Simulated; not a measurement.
## A computed series for PbSe: pressure series

The reference is PbSe in the rock salt structure (space group Fm-3m, No. 225; a = 6.1780 Å).

Cell and atoms are relaxed at each pressure.

Level of theory: r2SCAN, PAW, cutoff 500 eV, no spin-orbit coupling.

```tsv
pressure (GPa)	band gap (eV)
-2	0.79
-1	0.73
0	0.67
0.9	0.61
2.1	?
4.5	0.40
9	0.15
```

Q: Fit E_g = E₀ + αP + βP² to the rows shown and predict the withheld row.

A: Least squares on the printed values gives E₀ = 0.67 eV, α = -61.2 meV/GPa, β = 0.42 meV/GPa² (largest residual 0.00 eV); this predicts 0.54 eV, and the run gives 0.54 eV, in agreement.

Spin-orbit coupling, left out here, splits the Pb 6p states at the conduction band edge and narrows the gap markedly, so with it the gap would close at a lower pressure. Load acts through the strain it causes; cell and atoms are relaxed under it. Whether these cells are dynamically stable was not tested. No other phases were tried under pressure.
